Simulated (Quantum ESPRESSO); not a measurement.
Worked example: self-consistent single point of SrLa5F17 (P1, 23 atoms in the cell) in Quantum ESPRESSO.

Method: PBEsol, GBRV 1.5 ultrasoft (PBESOL) pseudopotentials (plane waves; Quantum ESPRESSO 7.5).

```xyz
23
Lattice="7.2037 0.0000 0.0000 3.5748 6.3293 0.0000 0.0765 -0.0133 7.3635" Properties=species:S:1:pos:R:3 pbc="T T T"
Sr     2.4455     4.1699     5.3230
La     4.7341     0.1325     1.8898
La     6.0574     2.1307     5.5692
La     6.0901     6.3151     5.5705
La     4.9098     4.1789     1.8401
La     1.1816     2.0057     1.8524
F      8.3611     6.0509     4.2135
F      8.1804     2.2698     4.2186
F      7.1808     4.2090     5.9428
F      7.3686     4.2299     1.7875
F     10.7301     6.2482     1.7694
F      6.1752     2.1831     0.6060
F      5.9362     6.1372     0.6106
F      5.8051     2.0386     3.0674
F      5.1188     4.3358     4.2497
F      4.8889     0.1412     6.8671
F      4.4981     4.0575     6.9063
F      0.1065     0.0610     5.5191
F      3.5793     2.1393     1.4241
F      3.7068     2.0273     5.1241
F      2.5927     4.0530     2.7721
F      2.4587     0.2336     3.0726
F      1.5524     2.1034     6.8641
```

Reference input (self-consistent single point, DFT, PBEsol, plane waves, GBRV 1.5 ultrasoft (PBESOL) pseudopotentials): ecutwfc = 40 Ry; ecutrho = 200 Ry; occupations = fixed; potentials = {Sr: sr_pbesol_v1.uspp.F.UPF, La: la_pbesol_v1.uspp.F.UPF, F: f_pbesol_v1.4.uspp.F.UPF}; K_POINTS = automatic 3 3 3 0 0 0; nbnd = 96; conv_thr = 1e-10 Ry; mixing_beta = 0.3. This run's input differs from it in these lines:

```diff
@@ -18,3 +18,3 @@
 &ELECTRONS
-  conv_thr = 1.0d-10
+  conv_thr = 7.3e-03
   mixing_beta = 0.3
```

Output (repeated stretches shortened):

```
     Self-consistent Calculation

     iteration #  1     ecut=    40.00 Ry     beta= 0.30

     negative rho (up, down):  4.484E-01 0.000E+00

     total energy              =   -1409.47243589 Ry
     estimated scf accuracy    <       2.92343061 Ry

     iteration #  2     ecut=    40.00 Ry     beta= 0.30

     negative rho (up, down):  4.424E-01 0.000E+00

     total energy              =   -1409.90685836 Ry
     estimated scf accuracy    <       0.21090831 Ry

     iteration #  3     ecut=    40.00 Ry     beta= 0.30

     negative rho (up, down):  4.123E-01 0.000E+00

     total energy              =   -1409.96511818 Ry
     estimated scf accuracy    <       0.08870681 Ry

     iteration #  4     ecut=    40.00 Ry     beta= 0.30

     negative rho (up, down):  3.969E-01 0.000E+00

     total energy              =   -1409.98518447 Ry
     estimated scf accuracy    <       0.02879965 Ry

     iteration #  5     ecut=    40.00 Ry     beta= 0.30

     negative rho (up, down):  3.963E-01 0.000E+00
     End of self-consistent calculation

     highest occupied, lowest unoccupied level (ev):     5.0484   11.4232

!    total energy              =   -1409.98442144 Ry
     estimated scf accuracy    <       0.00421862 Ry

     convergence has been achieved in   5 iterations

     negative rho (up, down):  3.963E-01 0.000E+00

     Forces acting on atoms (cartesian axes, Ry/au):

     atom    1 type  1   force =    -0.00014940   -0.00194241   -0.00819999
     atom    2 type  2   force =    -0.00107486    0.00030615    0.00175244
     atom    3 type  2   force =     0.00134373    0.00050399   -0.00460986
     atom    4 type  2   force =     0.00444824   -0.00043867   -0.00404262
     atom    5 type  2   force =    -0.00218700   -0.00249959    0.00310369
     atom    6 type  2   force =     0.00231732    0.00111529    0.00226725
   [... lines left out ...]
     Total force =     0.031417     Total SCF correction =     0.109273
   [... lines left out ...]

     negative rho (up, down):  3.963E-01 0.000E+00
          total   stress  (Ry/bohr**3)                   (kbar)     P=       44.25
   0.00026661  -0.00000023  -0.00000094           39.22       -0.03       -0.14
  -0.00000023   0.00027560  -0.00000006           -0.03       40.54       -0.01
  -0.00000094  -0.00000006   0.00036020           -0.14       -0.01       52.99

   JOB DONE.
```

The run met its very loose threshold in 5 iterations, with the density still too far from self-consistency for reliable forces and stress. Against the reference run the free energy rises by 1.7 meV/atom, the pressure goes from -4.06 to 4.42 GPa, the largest force goes from 0.157 to 0.303 eV/Å and the gap on the mesh goes from 6.288 to 6.375 eV. The full log also holds: “SCF correction compared to forces is large: reduce conv_thr to get better values”.

The starting cell comes from a database of computed structures (which also holds hypothetical and non-ambient phases and stackings), without a prior relaxation at this level. The pressure of 4.42 GPa says nothing about the cell's equilibrium volume: it comes from stopping the self-consistency too early, and the tightly converged reference run gives -4.06 GPa, of the opposite sign.

Cost on one core of a shared machine: roughly 3 min.
